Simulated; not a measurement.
Predicting one run from its neighbours: the energy against the vacuum, a (110) slab of W (cut from a parent of space group no. 229; 5 atoms in the cell)

```xyz
5
Lattice="2.7230 0.0000 0.0000 -3.6306 2.5672 0.0000 0.0000 0.0000 38.8932" Properties=species:S:1:pos:R:3 pbc="T T T"
W      0.0000     0.0000    15.0000
W      0.9077     1.2836    17.2233
W      0.0000     0.0000    19.4466
W      0.9077     1.2836    21.6699
W      0.0000     0.0000    23.8932
```

Method of the run: PBE (plane waves, PAW).

Base settings: basis.ecutwfc = 420 eV; kpoints.mp_grid.grid = 10 10 1; hamiltonian.xc = pbe; hamiltonian.pseudopotentials = {kind: paw} (the program's default PAW files); scf.occupations.method = fermi_dirac; scf.occupations.width = 0.1 eV.

The last step of the ladder, which sets the zero, is vacuum between outermost atoms (Å) = 30.0.

The starting cell has typed, rounded lattice constants, without a prior relaxation at this level. The slab is cut from that crystal, and its faces are unrelaxed. Its lattice was rescaled by up to half a per cent. Spin polarisation is off.

The differences are negative here: closer images bind.

An empirical form: the interaction of two facing surfaces decays exponentially with the gap, by the tails of the wave functions or, on ionic faces, by the in-plane pattern of charges: ln|ΔF| = a + b·d. One k-point is taken across the vacuum.

```
vacuum (Å)  size of F less the last step's (meV/atom)  ln of it
----------  -----------------------------------------  --------
4.0                                             79.88     4.381
5.0                                                 ?         ?
6.0                                              4.27     1.452
7.0                                              1.15     0.140
8.0                                              0.36    -1.022
```

Question: Fit the line to the 4 rows given and predict the withheld one.

Answer: Means: x̄ = 6.2500, ȳ = 1.2377. Σ(x − x̄)(y − ȳ) = -11.90 and Σ(x − x̄)² = 8.750, so b = -1.360 and a = ȳ − b·x̄ = 9.7377; the decay length is 0.74 Å. The largest residual of the fitted rows is 0.13. At x = 5.0 the line gives 2.938, that is 18.9 meV/atom. The run gave 19.03 meV/atom, a miss of 0.13 meV/atom (1 %). The table is a window of a longer ladder. The rows were chosen because the form fits them, the withheld one included, so this shows the method and is no test of the form.

Left out of this page: 7 runs of the series outside the window shown, repeating another row's setting, or not comparable.

Keys are those of the program.
